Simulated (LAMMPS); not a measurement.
MD of Si (diamond structure) at zero pressure, 1728 atoms, as a liquid; each row is its own run.

Method: classical MD, pair style edip, file Si.edip; code LAMMPS.

```csv
T (K),D(Si) (cm²/s)
1180,3.39e-6
1520,3.12e-5
1690,5.41e-5
1860,7.43e-5
2110,0.000112
2360,0.000153
2700,0.000209
```

Q: Fit an Arrhenius law, ln y = a + b / x, to these rows (x is the first column, y the second) and predict the run at x = 1350.

A: Least squares gives a = -5.0877 and b = -8467. The slope times kB gives an activation energy of 0.73 eV. At x = 1350 the fit predicts 1.17e-5 cm²/s. The run itself gave (1.62 ± 0.02) × 10^-5 cm²/s, so the fit is 28 % low.

Caution (row 1180): enthalpy drifts during the constant-pressure average: a transition or slow ageing; fluctuation values are void.

Caution (rows 1180; 1350; 1520): this liquid lies under the melting point of about 1580 K that Si.edip gives, so it is undercooled.

Errors of D are the spread over four groups of atoms in one short run; a floor of about 5 %, a picked value, is safer.
